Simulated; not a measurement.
Start of a relaxation of Mg-slab on MoS2 (a run towards one local minimum of the spacing) (MoS2 trigonal-prismatic (1H); facing atoms over hollows or bridges; layers strained to one cell):

```
CELL_PARAMETERS angstrom
      3.15398     0.00000     0.00000
     -1.57699     2.73143     0.00000
      0.00000     0.00000    31.70000
ATOMIC_POSITIONS crystal
  S  0.66667 0.33333 0.28391
  Mo 0.33333 0.66667 0.33312
  S  0.66667 0.33333 0.38233
  Mg 0.00000 0.00000 0.47382
  Mg 0.33333 0.66667 0.55457
  Mg 0.00000 0.00000 0.63533
  Mg 0.33333 0.66667 0.71609
```

All values below come from PBE+D3(BJ) (plane waves to 420 eV, PAW). Spin–orbit coupling is left out; the runs are not spin-polarised. Its k-point mesh 15×15×1, Fermi–Dirac width 0.05 eV. A dipole correction is on.

Held fixed: the whole cell; x and y of atoms 6, 7 are held; free forces relaxed under 0.012 eV/Å.

Problem. What does it relax into, and how much energy is released?

Solution. The energy falls by 0.136 eV, and the end has space group P3m1, which the start had and the run cannot lower; the largest move of an atom within the cell is 0.536 Å (S3).

```
CELL_PARAMETERS angstrom
      3.15398     0.00000     0.00000
     -1.57699     2.73143     0.00000
      0.00000     0.00000    31.70000
ATOMIC_POSITIONS crystal
  S  0.66667 0.33333 0.29786
  Mo 0.33333 0.66667 0.34696
  S  0.66667 0.33333 0.39924
  Mg 0.00000 0.00000 0.46530
  Mg 0.33333 0.66667 0.54325
  Mg 0.00000 0.00000 0.62252
  Mg 0.33333 0.66667 0.70405
```
